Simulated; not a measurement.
An input (Kohn–Sham DFT with the PBEsol functional, run with PAW and 420 eV plane waves, without spin-orbit coupling):

Input:
```yaml
crystal:
  lattice:
    - [-2.8358246272, 2.8358246272, 5.2682902349]
    - [2.8358246272, -2.8358246272, 5.2682902349]
    - [2.8358246272, 2.8358246272, -5.2682902349]
  atoms:
    - { symbol: Ag, position: [0.75, 0.25, 0.5] }
    - { symbol: Ag, position: [0, 0, 0] }
    - { symbol: Ga, position: [0.25, 0.75, 0.5] }
    - { symbol: Ga, position: [0.5, 0.5, 0] }
    - { symbol: S, position: [0.1567321371, 0.125, 0.5317321371] }
    - { symbol: S, position: [0.5932678629, 0.625, 0.4682678629] }
    - { symbol: S, position: [0.375, 0.8432678629, 0.9682678629] }
    - { symbol: S, position: [0.875, 0.4067321371, 0.0317321371] }
basis: { ecutwfc: 420, ecutrho_ratio: 4, xc_grid: 2, fft_grid_basis: typed }
kpoints: { mp_grid: { grid: [8, 8, 8] } }
hamiltonian:
  xc: pbesol
  dispersion: none
  pseudopotentials: { kind: paw }
scf: { occupations: { method: fermi_dirac, width: 0.05 }, convergence: { dr2_threshold: 0.0000000008 } }
relax: { f_tol: 0.005, max_steps: 50 }
output: { forces: true, stress: true }
checkpoint: { write: state.ck, write_every: 1000 }
```

### Question
Which symmetry and how many k-points will the program report, and about how many plane waves at Γ?

### Answer
Space group I-42d (ITA 122) with 8 operations, k-points 59 of 512, and 3289 plane waves at Γ.

### Question
And the final pressure?

### Answer
-0.76 GPa (compression positive).

The cells carry an imposed strain or load. Stability against distortions was not tested. The cell was made from GaAgS₂ in the chalcopyrite structure (space group I-42d, No. 122) by this change: isotropic strain +0.36 %.
